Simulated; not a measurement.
# Na, pressure series

Take Na in the hcp (Mg type) structure (space group P6_3/mmc, No. 194; a = 3.718 Å, c = 6.075 Å) as the base.

Cell and atoms are relaxed at each pressure.

The values are results of PBEsol (plane waves to 420 eV, PAW, no spin-orbit coupling), not measurements.

```csv
P (GPa),V (Å³/atom)
-1.00,43.323
0.31,35.036
0.72,33.600
1.50,31.419
3.00,28.496
5.00,25.878
7.50,23.632
10.00,21.999
```

**Question.** Fit a third-order Birch–Murnaghan equation of state.

**Answer.** Least squares on P(V) = (3B₀/2)[(V₀/V)^(7/3) − (V₀/V)^(5/3)]·[1 + (3/4)(B₀′ − 4)((V₀/V)^(2/3) − 1)] gives V₀ = 36.34 Å³/atom, B₀ = 7.8 GPa and B₀′ = 3.8.

Load acts through the strain it causes; cell and atoms are relaxed under it. Whether these cells are dynamically stable was not tested. Competing high-pressure phases were not computed. This is not the structure that Na has at room temperature and ambient pressure.

The program is a code for electronic structure.
